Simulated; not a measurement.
# Generalised stacking-fault line: InAs (zinc blende), {110} plane, cut in the gap of 2.19 Å between AsIn and AsIn layers, slip along 1/2<110>

These are PBE (plane waves to 420 eV, PAW) values and carry that method's errors.

One fault in a tilted periodic cell of 8 layers (17.498 Å high, held); atoms relax along the normal alone, which with the held height raises the peaks somewhat. Slip vector 4.375 Å long. k-points: Γ-centred 4×6×2 mesh; occupations: Fermi-Dirac, 0.050 eV; spin polarisation not allowed. Scalar-relativistic, no spin-orbit coupling.

```
fraction of slip | γ (mJ/m²)
    0.000 |  0
    0.083 | # 34
    0.167 | ##### 139
    0.250 | ########## 315
    0.333 | ################## 548
    0.417 | ########################## 783
    0.500 | ############################## 901
    0.583 | ########################## 783
    0.667 | ################## 546
    0.750 | ########## 313
    0.833 | ##### 137
    0.917 | # 32
```

- highest fault energy on the line: 901 mJ/m² at 0.50 of the slip
- inner minima (faults that can rest on this line): none on the points computed
- steepest rise (ideal shear stress of rigid slip, from neighbouring points): 6.5 GPa
- pressure of the held cell at the peak: -0.41 GPa
